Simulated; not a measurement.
Reference: CdSe (P6_3mc), PBE with spin-orbit coupling, rigid bands (plane waves, PAW); axes and stresses refer to this cell.

```
CELL_PARAMETERS angstrom
      4.30156     0.00000     0.00000
     -2.15078     3.72526     0.00000
      0.00000     0.00000     7.02198
ATOMIC_POSITIONS crystal
  Cd 0.33333 0.66667 0.99967
  Cd 0.66667 0.33333 0.49967
  Se 0.33333 0.66667 0.37533
  Se 0.66667 0.33333 0.87533
```

The hole mass along z is 1.15 mₑ and the hole mass along x is 0.88 mₑ. The Seebeck coefficient, p-type 1e19 cm⁻³ comes out as 314 μV/K.

```
Change                                                            hole mass along z  hole mass along x  Seebeck coefficient, p-type 1e19 cm⁻³
----------------------------------------------------------------  -----------------  -----------------  -------------------------------------
biaxial stress in the c plane of -0.7 GPa (compression positive)            0.84 mₑ            1.09 mₑ                               321 μV/K
biaxial stress in the c plane of 1.4 GPa (compression positive)                 ___                ___                               254 μV/K
hydrostatic pressure of 1.4 GPa (compression positive)                      1.14 mₑ            0.83 mₑ                               308 μV/K
hydrostatic pressure of 2.8 GPa (compression positive)                          ___            0.79 mₑ                               304 μV/K
uniaxial stress along c of -1.4 GPa (compression positive)                  1.57 mₑ            0.52 mₑ                               260 μV/K
uniaxial stress along c of -2.8 GPa (compression positive)                      ___            0.39 mₑ                               233 μV/K
```

What belongs in the gaps?


- biaxial stress in the c plane of 1.4 GPa (compression positive), hole mass along z: 1.55 mₑ
- biaxial stress in the c plane of 1.4 GPa (compression positive), hole mass along x: 0.49 mₑ
- hydrostatic pressure of 2.8 GPa (compression positive), hole mass along z: 1.13 mₑ
- uniaxial stress along c of -2.8 GPa (compression positive), hole mass along z: 1.71 mₑ

Masses are for dilute carriers at 300 K, harmonic means over directions unless an axis is named. Seebeck coefficients are for the stated density at 300 K, with one relaxation time for all states and whether or not that doping can be reached. Stresses and pressures are the targets of the relaxation.  The structure type is held under load, also where the real crystal would transform.
